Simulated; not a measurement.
# A computed series for BP: response to strain

Take BP in the zinc blende structure (space group F-43m, No. 216) as the base.

```
BP
1.0
    0.00000     2.27418     2.27418
    2.27418     0.00000     2.27418
    2.27418     2.27418     0.00000
B P
1 1
Direct
  0.00000   0.00000   0.00000
  0.25000   0.25000   0.25000
```

Cartesian axes are those of the cell as printed.

Strains are applied to the cell and any free atomic positions relax.

The values are results of PBE, PAW, 420 eV (spin-orbit coupling left out), not measurements.

Notes on the quantities. energy relative to the base: free energy F.

```json
[
 {"uniaxial strain ε_zz (%)": "-3", "energy relative to the base (meV/atom)": "11.5"},
 {"uniaxial strain ε_zz (%)": "-2.5", "energy relative to the base (meV/atom)": "7.9"},
 {"uniaxial strain ε_zz (%)": "-2", "energy relative to the base (meV/atom)": "5.1"},
 {"uniaxial strain ε_zz (%)": "-1.5", "energy relative to the base (meV/atom)": "?"},
 {"uniaxial strain ε_zz (%)": "-1", "energy relative to the base (meV/atom)": "1.3"},
 {"uniaxial strain ε_zz (%)": "-0.5", "energy relative to the base (meV/atom)": "0.3"},
 {"uniaxial strain ε_zz (%)": "0", "energy relative to the base (meV/atom)": "0.0"}
]
```

### Question
Fit ΔE = Aε² + Bε³ (ε in %) to the rows shown and predict the withheld row.

### Answer
Least squares on the printed values gives A = 1.26 and B = -0.0064 meV/atom (largest residual 0.1 meV/atom); this predicts 2.8 meV/atom, and the run gives 2.8 meV/atom, in agreement.

Whether these cells are dynamically stable was not tested.
